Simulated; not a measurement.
H2O on the 1x1 (10-10) surface of wurtzite ZnO (cut with top plane O + Zn), one in a 2x1 cell, energies for each (34.7 Å²). Energies are against H2O(g), without zero-point or thermal terms; each row is named by its start (#2, #3: further inequivalent places of a kind).

Level of theory: PBE with D3(BJ) dispersion (plane waves to 420 eV, PAW).

Slab: 35 atoms, 9.4 Å thick at the start under the adsorbate (thin: gaps and levels are the slab's own); k 3x4x1, smearing 0.01 eV, dipole-corrected; 16 atoms held, the rest relaxed; each run with such symmetry as its start has; no spin, no spin-orbit, no U.

A negative adsorption energy means that the adsorbate is more stable on the surface than in its reference. Heights count from the host atoms within 0.3 Å of the top one.

```csv
starting site,E_ads (eV),height (Å),nearest host atom (Å),bonded to,change of the vacuum step (eV),lateral drift (Å)
top O,-0.70,2.04,Zn 2.20,Zn,-0.69,1.6
top Zn,-0.70,2.04,Zn 2.20,Zn,-0.67,0.2
top Zn #2,-1.12,1.56,Zn 2.08,Zn,-0.80,2.1
over O at depth 0.9 Å,-1.12,1.56,Zn 2.08,Zn,-0.79,1.8
hollow O-O-Zn-Zn-Zn,-0.70,2.04,Zn 2.20,Zn,-0.69,1.7
```
